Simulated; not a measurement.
## Mo3Si (1 1 0) on silicon (1 1 0) (film strained to the substrate, started from cuts of the bulks and a machine-learned relaxation)

A periodic stack without vacuum, Mo3Si (1 1 0) on silicon (1 1 0) (film strained to the substrate, started from cuts of the bulks and a machine-learned relaxation): substrate slab Si48, film Si8Mo36, surface cells [[-1, 2], [-1, -1]] and [[2, 0], [0, 1]], film strained by -3.5 and -3.5 %, outermost planes Si/Si and Mo/Mo as cut, which need not be the usual terminations and can put a slab off its formula.

The start was prepared with a machine-learned potential, and the result is one local minimum, with the in-plane cell held and forces under 0.04 eV/Å; the film can end far from its bulk form.

Calculation: PBE (plane waves to 420 eV, PAW). No spin–orbit coupling; the runs are not spin-polarised; PBE gaps are too small against experiment. Its k-point mesh 3×4×1, Fermi–Dirac width 0.05 eV.

The interface area comes out as 63.5 Å² and the period is 24.29 Å. The gaps between the outermost planes at the two interfaces is 0.34 and 0.34 Å and the Mo–Si contacts across the interfaces within 1.22 times the sum of covalent radii is 62, mean 2.64 Å. The hole barrier (PBE) is 0.29 eV. The electron barrier (PBE) is 0.32 eV.

```xyz
92
Lattice="9.4744 0.0006 0.0285 -0.0010 6.6983 0.1237 -0.4403 2.4917 24.3389" Properties=species:S:1:pos:R:3 pbc="T T T"
Si     2.1593     1.9316     1.9859
Si     5.1376     6.3389     2.5492
Si     8.2797     4.2048     2.6981
Si     2.7515     6.3607     2.5786
Si     5.9825     4.0855     2.2526
Si    -0.4617     1.9855     1.9333
Si     4.6519     1.9871     1.6880
Si     8.1331    -2.9158     0.0774
Si     1.5719     5.3399     0.8323
Si     5.8210     0.4130     0.2071
Si    -0.7196     6.0234     1.1339
Si     3.4388     3.8901     0.1360
Si     8.3727     4.1025     6.4017
Si     2.0685     1.8216     6.0803
Si     5.2645     6.3105     6.3075
Si    -0.2965     1.8851     6.1201
Si     2.8914     6.2968     6.3518
Si     6.0190     4.0769     6.2506
Si     2.0499     5.1590     4.4576
Si     5.2134     2.9852     4.2599
Si     8.4687     0.8539     4.1273
Si     2.8382     2.9353     4.1215
Si     6.0781     0.7640     4.2812
Si    -0.2876     5.3008     4.5231
Si     5.1820     6.2531    10.1407
Si     8.4268     4.0843    10.2991
Si     2.0762     1.7181     9.8677
Si     6.0508     4.0320    10.1631
Si    -0.2598     1.8615     9.9306
Si     2.7900     6.1639    10.2958
Si     8.3681     7.4215     8.1905
Si     2.0839     5.1351     8.2715
Si     5.2447     2.9423     8.1717
Si    -0.2816     5.1982     8.3104
Si     2.8905     2.9180     8.0179
Si     5.9940     7.4064     8.2383
Si     3.1301     3.2292    14.2193
Si     5.4421     6.6011    14.2110
Si     7.8229     3.1217    14.2841
Si     2.5113     7.6865    13.3791
Si     6.6123     5.0242    12.7367
Si     0.2186     1.6740    13.5543
Si     5.2870     2.9259    12.1687
Si     8.5162     7.3502    11.9588
Si     2.2495     5.0245    12.4587
Si     6.1310     7.3736    11.9915
Si    -0.3667     5.0818    12.4090
Si     2.9900     2.8079    11.7212
Si     3.0432     6.4583    17.5778
Si     7.7784     6.4430    17.6872
Si     0.6853     3.1448    17.5472
Si     5.4265     3.1317    17.5529
Mo     4.2419     8.1588    15.9228
Mo     8.9696     8.1608    16.0971
Mo     1.8443     8.2038    15.8790
Mo     6.5896     8.1617    15.9971
Mo     3.0640     4.0184    16.6779
Mo     7.8097     4.0467    16.6755
Mo     3.0862     5.7585    14.7775
Mo     7.8685     5.8483    14.8780
Mo     0.6924     4.0471    14.6187
Mo     5.4902     3.8751    14.6461
Mo     0.7100     5.6165    16.6133
Mo     5.4231     5.5832    16.6800
Si     3.0435     3.0591    21.0698
Si     7.7796     3.0445    21.1810
Si     0.6623     6.3572    21.1845
Si     5.3956     6.3734    21.2045
Mo     4.2309     4.7531    19.3538
Mo     8.9704     4.7648    19.3970
Mo     1.8516     4.7390    19.3624
Mo     6.5921     4.7496    19.4054
Mo     3.0437     7.2079    20.2594
Mo     7.7787     7.2528    20.3351
Mo     3.0435     2.2498    18.4239
Mo     7.7788     2.2942    18.4993
Mo     0.6872     7.2606    18.5338
Mo     5.4117     7.2755    18.5267
Mo     0.6602     2.2423    20.1954
Mo     5.4108     2.2284    20.2325
Mo     4.2309     8.0401    22.8875
Mo     8.9776     7.9967    23.0029
Mo     1.8522     8.0404    22.7824
Mo     6.5794     8.0427    22.9598
Mo     2.9532     3.6531    23.8788
Mo     7.7368     3.7452    23.9818
Mo     3.0126     5.4549    22.0845
Mo     7.7583     5.4843    22.0816
Mo     0.6379     3.8859    22.1187
Mo     5.4001     3.9206    22.0781
Mo     0.6561     5.4530    24.1139
Mo     5.3320     5.6268    24.1148
```
